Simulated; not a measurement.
Start of a relaxation of Hf-slab on MoS2 (a run towards one local minimum of the spacing) (MoS2 trigonal-prismatic (1H); facing atoms over hollows or bridges; layers strained to one cell):

```xyz
7
Lattice="3.1540 0.0000 0.0000 -1.5770 2.7314 0.0000 0.0000 0.0000 31.5200" Properties=species:S:1:pos:R:3 pbc="T T T"
S      1.5770     0.9105     9.0000
Mo     0.0000     1.8210    10.5600
S      1.5770     0.9105    12.1200
Hf     0.0000     0.0000    15.0200
Hf     0.0000     1.8210    17.5200
Hf     0.0000     0.0000    20.0200
Hf     0.0000     1.8210    22.5200
```

Calculation: PBE+D3(BJ) (plane waves to 420 eV, PAW). Scalar-relativistic, without spin–orbit coupling; the runs are not spin-polarised. Its k-point mesh 15×15×1, Fermi–Dirac width 0.05 eV. A dipole correction is on.

Held fixed: the whole cell; x and y of atoms 6, 7 are held; free forces relaxed under 0.012 eV/Å.

Q: What does it relax into, and how much energy is released?

A: The energy falls by 0.501 eV, and the end has space group P3m1, which the start had and the run cannot lower; the largest move of an atom within the cell is 0.651 Å (S3).

```xyz
7
Lattice="3.1540 0.0000 0.0000 -1.5770 2.7314 0.0000 0.0000 0.0000 31.5200" Properties=species:S:1:pos:R:3 pbc="T T T"
S      1.5770     0.9105     9.4406
Mo     0.0000     1.8210    10.9744
S      1.5770     0.9105    12.7713
Hf     0.0000     0.0000    14.6773
Hf     0.0000     1.8210    17.0896
Hf     0.0000     0.0000    19.7142
Hf     0.0000     1.8210    22.0926
```
